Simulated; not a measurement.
Starting geometry of a relaxation of a model of amorphous Zr20O41Sr, as a machine-learned potential (CHGNet) left it. It is a model cell: composition and starting density were chosen by hand, and all elements were melted together.

```xyz
62
Lattice="9.3039 0.0000 0.0000 0.0000 9.3039 0.0000 0.0000 0.0000 9.3039" Properties=species:S:1:pos:R:3 pbc="T T T"
Zr     2.6173     5.9823     8.6233
Zr     0.9586     2.8019     8.9749
Zr     6.0895     6.3249     7.7221
Zr     8.2856     3.8087     6.8068
Zr     3.6033     6.2218     5.3446
Zr     8.6560     6.0703     0.6412
Zr     4.8171     6.9984     1.6744
Zr     1.0735     6.9510     3.0769
Zr     7.6214     0.2626     8.1183
Zr     3.5951     0.0710     8.7107
Zr     7.1513     6.0380     4.1761
Zr     0.1970     7.1142     6.7048
Zr     5.8837     2.7712     4.0722
Zr     5.0155     9.2920     5.5888
Zr     9.2976     3.3683     2.9103
Zr     2.2725     1.0660     2.3048
Zr     7.6866     0.1807     2.4643
Zr     3.2801     4.2572     2.8297
Zr     4.3169     3.2161     7.1673
Zr     1.5528     0.8502     5.6373
O      3.2256     8.3885     5.4718
O      1.6265     8.9085     3.6230
O      4.1744     2.3321     2.8852
O      5.5554     7.1060     5.5054
O      8.1306     7.5365     8.3467
O      1.4369     6.2292     1.0351
O      7.8975     3.7458     4.7844
O      0.7166     2.5896     6.7766
O      1.4752     2.1462     4.1265
O      7.6798     5.8905     6.3259
O      6.4253     7.4848     2.8348
O      8.9407     7.8693     1.8391
O      8.4830     5.4724     2.7030
O      4.6287     1.9205     8.7538
O      4.2550     5.4657     7.2631
O      3.9746     4.1157     5.0171
O      4.4027     7.3551     8.9114
O      0.1320     1.2993     2.0927
O      3.7194     8.9275     1.4767
O      1.4642     4.8804     3.6229
O      3.9842     5.1524     1.0566
O      6.2039     0.5318     4.0193
O      9.0282     7.1498     4.6522
O      1.9128     3.1317     1.7029
O      6.5200     5.9709     0.4282
O      1.9575     7.8709     8.0343
O      3.4130     6.5164     3.2424
O      9.2011     9.2314     6.5641
O      1.9301     1.0371     0.1285
O      7.3079     2.3956     2.6524
O      8.1005     2.2287     8.3079
O      2.5575     3.8511     8.2729
O      1.8758     5.9962     6.3174
O      5.6628     2.0668     5.9884
O      8.8942     3.8985     0.8725
O      6.8963     0.3088     0.6903
O      5.8398     8.9228     7.4140
O      6.3164     4.1632     7.6364
O      0.1130     5.2206     8.0569
O      3.2877     1.2634     6.6707
O      5.7409     4.7618     3.2322
Sr     6.2263     3.3504     0.7158
```

Level of theory: PBE, scalar-relativistic without spin-orbit coupling (plane waves to 420 eV, PAW). Sampling: the zone centre alone; Fermi-Dirac width 0.02 eV; no spin polarisation. The cell may change its shape at fixed volume.

Neighbours within Zr-Zr 3.41 Å, Zr-O 2.80 Å, Zr-Sr 3.80 Å, O-O 1.58 Å, O-Sr 3.13 Å, Sr-Sr 4.18 Å count as bonded. Two cations that share two anions don't count as bonded, nor two that share one unless they lie closer than Zr-Zr 3.32 Å, Zr-Sr 3.69 Å, Sr-Sr 4.07 Å.

**Question.** What does the relaxation do?

**Answer.** The energy falls by 39 meV/atom in 37 steps, and the largest force component goes from 0.59 to 0.013 eV/Å. The run converged. Stress components of up to 1.2 GPa stay. Mean coordination at one set of cut-offs (metal atoms count anions alone where O, N, F or Cl are present): Zr 6.75 to 6.65, O 3.51 to 3.44, Sr 9.00 to 8.00.

**Question.** Which 6 atoms move most, and how (Å, apart from the cell's own change and a common shift)?

**Answer.** 
| atom | dx | dy | dz |
|---|---|---|---|
| O23 | 0.45 | -0.11 | 0.90 |
| O22 | 0.06 | -0.90 | -0.11 |
| O46 | 0.46 | 0.69 | -0.23 |
| Zr9 | -0.81 | 0.26 | 0.08 |
| O21 | 0.01 | 0.60 | -0.58 |
| O41 | 0.35 | -0.58 | 0.42 |
